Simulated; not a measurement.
Consider the following.

```yaml
crystal:
  lattice:
    - [2.75633, 1.59137, 4.84496]
    - [-2.75633, 1.59137, 4.84496]
    - [0.00000, -3.18274, 4.84496]
  atoms:
    - { symbol: In, position: [0.64257, 0.64257, 0.64257] }
    - { symbol: In, position: [0.35743, 0.35743, 0.35743] }
    - { symbol: In, position: [0.85743, 0.85743, 0.85743] }
    - { symbol: In, position: [0.14257, 0.14257, 0.14257] }
    - { symbol: O, position: [0.04583, 0.75000, 0.45417] }
    - { symbol: O, position: [0.95417, 0.25000, 0.54583] }
    - { symbol: O, position: [0.45417, 0.04583, 0.75000] }
    - { symbol: O, position: [0.54583, 0.95417, 0.25000] }
    - { symbol: O, position: [0.75000, 0.45417, 0.04583] }
    - { symbol: O, position: [0.25000, 0.54583, 0.95417] }
```

Computed with r2SCAN, rigid bands (plane waves, PAW, scalar-relativistic). Condition of this run: functional r2SCAN on the same cell. Geometry: cell and atoms relaxed with PBEsol.

Q: Predict the electron conductivity mass (n e² τ/σ) at 300 K, by direction if it differs.

A: 0.196 mₑ.

Q: And the band gap?

A: 1.79 eV at this level; semilocal functionals usually fall short of the measured gap.

Rigid bands, one relaxation time for all states, no polarons. Spin-orbit coupling is left out; where it splits the top of the valence band it changes the hole mass and lowers the gap by about a third of the splitting. Geometry: cell and atoms relaxed with PBEsol.

In2O3 (R-3c) is not the form stable at room temperature and pressure; it is a metastable, high-pressure, high- or low-temperature or hypothetical form.
